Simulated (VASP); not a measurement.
# Ir: transverse stress against strain

Ir (fcc, Fm-3m, 14.081 Å³/atom at rest, cube axes along x, y and z) under a strain ε along a cube axis (axis z), the other axes held. PBEsol in VASP (plane waves, PAW), 480 eV, 20×20×20 Γ-centred mesh, Methfessel-Paxton smearing 0.10 eV; the cell holds one atom, so no ions need relaxing. Stress is positive for a compressed cell.

Here s stands for strain and y for stress xx.

```
strain (%)  stress xx (GPa)
----------  ---------------
-1.50                  4.01
-1.00                  2.58
-0.50                  1.21
0.00                  -0.10
0.50                  -1.36
1.00                  -2.58
1.50                  -3.75
3.00                      ?
```

Problem. Using a straight line, estimate the missing y at s = 3.00 from the other rows, showing the fit.

Solution. Means: s 0, y 0.001. About the means, the sum of products is -18.085 and the sum of squares of s is 7.0000; the slope is their ratio. Least squares gives y = 0.001 - 2.5836·s. Residuals (row less fit): 0.134, -0.005, -0.083, -0.101, -0.069, 0.003, 0.124; standard error 0.105 (degrees of freedom: 5). The slope gives the elastic constant C12 = 258 ± 4 GPa. At the withheld row, y = 0.001 - 2.5836 × 3.0 = -7.750 GPa. The calculation gives -6.99 GPa, 0.760 GPa above the prediction (6.9 % of the range of y with this row included). The row lies outside the fitted rows, so this is an extrapolation. From the scatter of the fitted rows alone, a prediction at this place has a standard error of 0.164 GPa, so the miss is 4.6 times that.

One order more, fitted to all 13 runs of the series, follows each within 0.04, so the miss is the next term of a smooth law. In a metal these values are sensitive to mesh and smearing; energies are taken to zero smearing, stresses follow the free energy. Rows are the converged runs of the series near zero and its far end; series whose fitted rows scatter by over a few per cent of the range, as at a crossing or softening among them, aren't shown in this form. Most that stay on the fit to the last digits aren't either.
